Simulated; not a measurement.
Starting geometry of a relaxation of a model of amorphous Zn32O20N8, as a machine-learned potential (CHGNet) left it. It is a model cell: composition and starting density were chosen by hand, and all elements were melted together.

```
CELL_PARAMETERS angstrom
      9.22222     0.00000     0.00000
      0.00000     9.22222     0.00000
      0.00000     0.00000     9.22222
ATOMIC_POSITIONS crystal
  Zn 0.61261 0.93089 0.21721
  Zn 0.31891 0.09380 0.12229
  Zn 0.31964 0.83843 0.02876
  Zn 0.88284 0.08342 0.28303
  Zn 0.42688 0.92649 0.58037
  Zn 0.19256 0.05981 0.79047
  Zn 0.05734 0.41989 0.80365
  Zn 0.56210 0.04763 0.88651
  Zn 0.49765 0.52418 0.26271
  Zn 0.71449 0.03832 0.58223
  Zn 0.63399 0.74612 0.44852
  Zn 0.38533 0.26498 0.65493
  Zn 0.32280 0.47257 0.01130
  Zn 0.12772 0.72575 0.84478
  Zn 0.64857 0.42136 0.88514
  Zn 0.99306 0.87749 0.55098
  Zn 0.28430 0.70884 0.39859
  Zn 0.54142 0.68492 0.00253
  Zn 0.88681 0.05069 0.84197
  Zn 0.60433 0.24803 0.16648
  Zn 0.05835 0.89200 0.16892
  Zn 0.01486 0.23898 0.57331
  Zn 0.25278 0.38060 0.39280
  Zn 0.02968 0.24263 0.07264
  Zn 0.96424 0.58330 0.51118
  Zn 0.77284 0.73102 0.76297
  Zn 0.40226 0.62364 0.70898
  Zn 0.20390 0.06701 0.38721
  Zn 0.82110 0.40198 0.31568
  Zn 0.65683 0.37554 0.56559
  Zn 0.09880 0.56491 0.16979
  Zn 0.82453 0.69891 0.12593
  O  0.52095 0.42106 0.05880
  O  0.58803 0.97092 0.43100
  O  0.87231 0.39164 0.53359
  O  0.03720 0.72786 0.03969
  O  0.82930 0.91288 0.17240
  O  0.83089 0.25517 0.16371
  O  0.39457 0.06042 0.73986
  O  0.50194 0.43139 0.70947
  O  0.82023 0.73863 0.55931
  O  0.73710 0.61717 0.93029
  O  0.90798 0.06819 0.49185
  O  0.71869 0.93421 0.78695
  O  0.09207 0.58298 0.68552
  O  0.03362 0.20735 0.80414
  O  0.61522 0.70379 0.22153
  O  0.60681 0.36655 0.35761
  O  0.13084 0.85458 0.39003
  O  0.92344 0.58330 0.29084
  O  0.04734 0.91005 0.75767
  O  0.11898 0.41784 0.00565
  N  0.43962 0.72392 0.53572
  N  0.71854 0.22464 0.83444
  N  0.34715 0.66608 0.90691
  N  0.28354 0.53847 0.26895
  N  0.67310 0.20749 0.70181
  N  0.22359 0.22902 0.52330
  N  0.12242 0.09428 0.18648
  N  0.51874 0.07097 0.08973
```

All values below come from PBE, scalar-relativistic without spin-orbit coupling (plane waves to 420 eV, PAW). Sampling: the zone centre alone; Fermi-Dirac width 0.02 eV; no spin polarisation. The cell may change its volume, not its shape.

Bonds are counted up to Zn-Zn 2.68 Å, Zn-O 2.52 Å, Zn-N 2.28 Å, O-O 1.58 Å, O-N 1.64 Å, N-N 1.70 Å. Two cations that share two anions don't count as bonded, nor two that share one unless they lie closer than Zn-Zn 2.61 Å.

Q: What does the relaxation do?

A: The energy falls by 32 meV/atom in 33 steps, and the largest force component goes from 0.77 to 0.010 eV/Å. Self-consistency was reached. The volume changes by +6.7 %, to 837.0 Å³ (the energy change holds a step of up to some meV/atom where a fresh plane-wave basis is taken at the new cell). Stress components of up to 1.8 GPa stay. Mean coordination at one set of cut-offs (metal atoms count anions alone where O, N, F or Cl are present): Zn 3.50 to 3.38, O 4.10 to 4.00, N 4.00 to 3.75.

Q: Which 12 atoms move most, and how (Å, apart from the cell's own change and a common shift)?

A: 
```csv
atom,dx,dy,dz
Zn14,-0.93,-0.08,0.10
Zn32,0.18,0.16,0.77
Zn3,-0.20,-0.04,-0.76
Zn6,-0.07,-0.29,0.37
O46,0.07,-0.16,0.42
N55,0.41,-0.05,0.17
O45,-0.30,-0.13,0.28
Zn18,0.35,-0.16,0.11
N54,0.07,0.06,-0.37
O42,0.01,-0.09,-0.37
Zn26,-0.27,0.08,-0.20
N57,0.15,0.06,-0.30
```
